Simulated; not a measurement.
# How the smallest direct gap on the k points sampled of GeSe (Fm-3m, No. 225; start mp-10759; another space group than a measured phase of this formula) moves with the method

No measured value is used here.

```json
[
 {"level (code)": "PBEsol+SOC", "value (eV)": "0.11"},
 {"level (code)": "HSE06", "value (eV)": "0.03"},
 {"level (code)": "HSE06+SOC", "value (eV)": "[?]"},
 {"level (code)": "PBE0", "value (eV)": "0.53"}
]
```

**Question.** Fill in the missing entries.

**Answer.** 
- HSE06+SOC, value (eV): 0.00

Computed values are for a static lattice. Spin–orbit coupling is included only where a level's name says +SOC; with heavier elements it mostly lowers gaps and can invert bands. The HSE06+SOC gap of 0.00 eV is 0.004 eV before rounding: the bands nearly touch at L.  Values are at the PBEsol cell. Cutoffs and k meshes differ between the levels: the hybrids' gaps are read on an 8×8×8 mesh and lie at L, while that of PBEsol+SOC lies near L, between mesh points, where the hybrids were not sampled. The program's density-functional and Hartree–Fock values are scalar-relativistic unless marked +SOC, with PAW data made under PBE.

A start named mp-… is a Materials Project structure, which can be a computed phase never made.
